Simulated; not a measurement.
An input (plane-wave PAW DFT at the PBEsol level (420 eV), spin-orbit coupling left out):

Input:
```yaml
crystal:
  lattice:
    - [1.9074371753, 1.1012593666, 5.6058279091]
    - [-1.9074371753, 1.1012593666, 5.6058279091]
    - [0, -2.2025187333, 5.6058279091]
  atoms:
    - { symbol: Y, position: [0, 0, 0] }
    - { symbol: H, position: [0.5, 0.5, 0.5] }
    - { symbol: S, position: [0.2414764942, 0.2414764942, 0.2414764942] }
    - { symbol: S, position: [0.7585235058, 0.7585235058, 0.7585235058] }
basis: { ecutwfc: 420, ecutrho_ratio: 4, xc_grid: 2, fft_grid_basis: typed }
kpoints: { mp_grid: { grid: [14, 14, 14] } }
hamiltonian:
  xc: pbesol
  dispersion: none
  pseudopotentials: { kind: paw }
scf: { occupations: { method: fermi_dirac, width: 0.05 }, convergence: { dr2_threshold: 0.0000000004 } }
output: { forces: true, stress: true }
checkpoint: { write: state.ck, write_every: 1000 }
```

Which symmetry and how many k-points will the program report, and about how many plane waves at Γ?

Space group R-3m (ITA 166) with 12 operations, k-points 288 of 2744, and 1393 plane waves at Γ.

No phonon test of stability was made. All final runs are without spin polarisation. The cell was made from NaYS2 by this change: Na → H; the result is a hypothetical phase, not in the database extracts checked.
